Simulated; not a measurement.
## Li, element substitutions

Take Li in the bcc (W type) structure (space group Im-3m, No. 229; a = 3.477 Å) as the base.

Each row replaces one element on all its sites; cell and atoms are relaxed.

Computed with r2SCAN/PAW, scalar-relativistic without spin-orbit coupling.

```json
[
 {"case": "base", "shortest interatomic distance": "3.012 Å", "density": "0.55 g/cm³"},
 {"case": "Li → Cs", "shortest interatomic distance": "5.427 Å", "density": "1.79 g/cm³"},
 {"case": "Li → Be", "shortest interatomic distance": "2.165 Å", "density": "1.92 g/cm³"},
 {"case": "Li → B", "shortest interatomic distance": "___", "density": "2.98 g/cm³"},
 {"case": "Li → Mg", "shortest interatomic distance": "___", "density": "1.79 g/cm³"}
]
```

What belongs in the blanks?


- Li → B, shortest interatomic distance: 1.986 Å
- Li → Mg, shortest interatomic distance: 3.082 Å

Stability against distortions was not tested. As relaxed here, B is a hypothetical phase, not in the database extracts checked. For Be and Mg in this form, whether it has been made was not checked. The final runs are not spin-polarised. This is not the structure that Be has at room temperature and ambient pressure. This is not the structure that Mg has at room temperature and ambient pressure.
